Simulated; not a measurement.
GaP (R3m), PBE with spin-orbit coupling, rigid bands: Condition of this run: uniaxial stress along [111] of -7 GPa (compression positive) (the target of the relaxation). band gap 1.25 eV, N_c = 1.54e19 cm⁻³ and N_v = 1.14e19 cm⁻³ at 300 K, conductivity masses, from the conductivity averaged over directions, of 0.216 mₑ (electrons) and 0.429 mₑ (holes). Take k_BT = 0.02585 eV.

Question: What built-in voltage has an abrupt junction with N_A = 1e16 and N_D = 1e17 cm⁻³, all dopants ionised?

Answer: V_bi = E_g/e − (k_BT/e) ln(N_c N_v/(N_A N_D)) = 1.25 − 0.02585 × 12.08 = 0.94 V. It follows the computed gap one for one.

Question: What thermal injection velocity √(2k_BT/πm) limits a ballistic channel?

Answer: 1.16e7 cm/s for electrons and 8.21e6 cm/s for holes, a ratio of √(m_h/m_e) = 1.41, for dilute carriers. These are values for the averaged masses: under this stress, electrons are lighter along [111] than across it, and holes are much heavier.

Question: Find the intrinsic carrier density and the intrinsic Fermi level.

Answer: n_i = √(N_c N_v) exp(−E_g/2k_BT) = 1.32e19 × exp(−24.18) = 4.2e8 cm⁻³. The level lies (k_BT/2) ln(N_v/N_c) = -4 meV from mid-gap (positive towards the conduction band). Each 0.1 eV added to the gap lowers n_i by a factor of 6.9.

Rigid, parabolic bands with the computed gap, which PBE makes too small, so that the real V_bi is higher and the real n_i far lower; masses take one relaxation time for all states. Geometry: cell and atoms relaxed with PBEsol.
